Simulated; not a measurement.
The program is run on LiMg₆Ti (P1, 8 atoms in the cell), and the run fails. The aim is a self-consistent single point with DFT, PBEsol, plane waves, PAW files made with PBE.

Cell that was meant: a = 5.0263 Å, b = 6.3038 Å, c = 6.3038 Å, α = 59.62°, β = 90.00°, γ = 90.00°.

Part of the input:

Input:
```yaml
    - [0.000000, 3.133700, 5.469775]
    - [0.000000, -3.133700, 5.469775]
  atoms:
    - { symbol: Li, position: [2.517065, -0.049669, 7.271924] }
    - { symbol: Mg, position: [-0.023337, 1.542883, 6.384650] }
    - { symbol: Mg, position: [0.008278, -1.432997, 6.397143] }
    - { symbol: Mg, position: [0.017240, -0.032409, 3.744477] }
    - { symbol: Mg, position: [2.477996, 1.633886, 4.547691] }
    - { symbol: Mg, position: [2.516754, -1.671205, 4.505558] }
    - { symbol: Mg, position: [2.519368, 0.016076, 1.852241] }
    - { symbol: Ti, position: [0.019236, -0.006568, 9.054633], spin: 1.0 }
kpoints:
  mp_grid: { grid: [3, 3, 3] }
hamiltonian:
```

Log, with long lists cut:

```
SCF iter   1: F=—  HF=-11720.819856 eV  |F-HF|=—  |Δ(HF+E_count)|=         —  Δρ=7.13e-2 (↑7.13e-2 ↓7.06e-2)  dr2=3.68e1  dr2_m=1.38e-1  M=0.650 μB ∫|m|=0.699 μB  β_m=0.30  ethr=3.10e-3  ⟨swp⟩=32.8  Hψ=14088  notcnv=0  defer=18
Mixer restart at iter 1: flushing history
all-band conjugate gradients solve this SCF's bands
preconditioner: auto → Kerker (q_TF=auto, 2.375 Å⁻¹)
   [... lines left out ...]
SCF iter  14: F=—  HF=-11707.497501 eV  |F-HF|=—  |Δ(HF+E_count)|=   1.21e-8  Δρ=9.23e-7 (↑9.23e-7 ↓8.70e-7)  dr2=3.15e-9  dr2_m=7.07e-10  M=1.261 μB ∫|m|=1.523 μB  β_m=1.00  ethr=1.18e-10  ⟨swp⟩=3.4  Hψ=2676  notcnv=0  defer=60
SCF iter  15: F=-11707.497501 eV  HF=-11707.497501 eV  |F-HF|=3.11e-9  |Δ(HF+E_count)|=   1.26e-9  Δρ=9.06e-7 (↑9.06e-7 ↓2.53e-7)  dr2=3.72e-9  dr2_m=2.74e-10  M=1.261 μB ∫|m|=1.523 μB  ethr=4.20e-12  ⟨swp⟩=31.9  Hψ=12685  notcnv=0
Error: refused after 15 iterations: one_centre_occupation = 3.74e0 (threshold 2.00e0); read on the Mg atom at site 2 (counted from 0), in its partial waves of l = 1. The loop had accepted its state. The figure is how many electrons the atom's PAW partial-wave expansion lays in one spin orbital inside its sphere. Of a state that the partial waves describe, at an atom whose sphere does not reach far into another's, it is at most what a level can hold: about one, and more with the corrected tetrahedra; the threshold leaves room over one. Most likely the run has filled a ghost state, a level that the dataset's projectors bind and the atom lacks (a dataset that is sound under one [...]
```

Problem. Diagnose the run.

Solution. The fault is fractional and Cartesian coordinates mixed up. The same three numbers mean different points as fractional and as Cartesian coordinates. Here Cartesian positions were read as fractional, which puts two Mg atoms (sites 1 and 2, counted from 0) almost on top of each other. Their PAW spheres overlap deeply, which can trip this check without any ghost state; the full message names both causes. To fix it, make label and numbers agree, by changing either. The run ended without a result after 15 iterations.

The sound input it was made from differs as follows (other fixes are possible):
```diff
-    - { symbol: Li, position: [2.517065, -0.049669, 7.271924] }
-    - { symbol: Mg, position: [-0.023337, 1.542883, 6.384650] }
-    - { symbol: Mg, position: [0.008278, -1.432997, 6.397143] }
-    - { symbol: Mg, position: [0.017240, -0.032409, 3.744477] }
-    - { symbol: Mg, position: [2.477996, 1.633886, 4.547691] }
-    - { symbol: Mg, position: [2.516754, -1.671205, 4.505558] }
-    - { symbol: Mg, position: [2.519368, 0.016076, 1.852241] }
-    - { symbol: Ti, position: [0.019236, -0.006568, 9.054633], spin: 1.0 }
+    - { symbol: Li, position: [0.500779, 0.656812, 0.672662] }
+    - { symbol: Mg, position: [-0.004643, 0.829806, 0.337454] }
+    - { symbol: Mg, position: [0.001647, 0.356129, 0.813415] }
+    - { symbol: Mg, position: [0.003430, 0.337117, 0.347459] }
+    - { symbol: Mg, position: [0.493006, 0.676407, 0.155015] }
+    - { symbol: Mg, position: [0.500717, 0.145209, 0.678510] }
+    - { symbol: Mg, position: [0.501237, 0.171881, 0.166751] }
+    - { symbol: Ti, position: [0.003827, 0.826649, 0.828745], spin: 1.0 }
```

With that input, the run converged in 12 iterations: free energy E − TS (on the zero of these files) -14148.0452 eV; Fermi level (on the code's own zero) 5.88 eV; pressure -0.90 GPa; largest force (vector length) 0.400 eV/Å; size of the cell's spin moment 1.32 μB (DFT, PBEsol, plane waves, PAW files made with PBE).

On the sound input: the starting cell comes from a database of computed structures (which also holds hypothetical and non-ambient phases and stackings), without a prior relaxation at this level. Its atoms were displaced at random from the sites of space group no. 38. With one magnetic atom in the cell only a parallel order is possible. The program's pressure includes its estimate of the finite-basis (Pulay) stress. Without a gap this mesh is coarse (it stands for a supercell whose shortest vector is 15 Å).
